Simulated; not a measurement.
# TeO2 (P4₁2₁2, No. 92)

Calculation: r²SCAN+SOC (plane waves, PAW).

Run with plane-wave cutoff 560 eV, 6×6×4 k mesh (along the axes of the cell as run), Fermi–Dirac smearing 0.01 eV, PAW data made under PBE.

Cell (relaxed with PBEsol):

O₂Te has the tetragonal space group P4₁2₁2 (No. 92), Pearson symbol tP12. Lattice parameters: a = b = 4.837 Å, c = 7.469 Å, α = β = γ = 90.00°. Te on 4a is surrounded by 2 O at 1.911 Å and 2 O at 2.136 Å. O on 8b sees 1 Te at 1.911 Å and 1 Te at 2.136 Å (bent). (Neighbours: up to the widest gap in distance over summed covalent radii, below 1.35, at either atom.)

```yaml
band_gap: 3.23 eV (indirect)
smallest_direct_gap_on_the_k_points_sampled: 3.32 eV
"Γ–Γ gap": 3.88 eV
```

Note: cell and atoms aren't relaxed at this level (largest force component 0.34 eV/Å, pressure -0.7 GPa).

The computed numbers hold no vibrational or temperature effects.

Computing time: roughly 8 core-minutes.
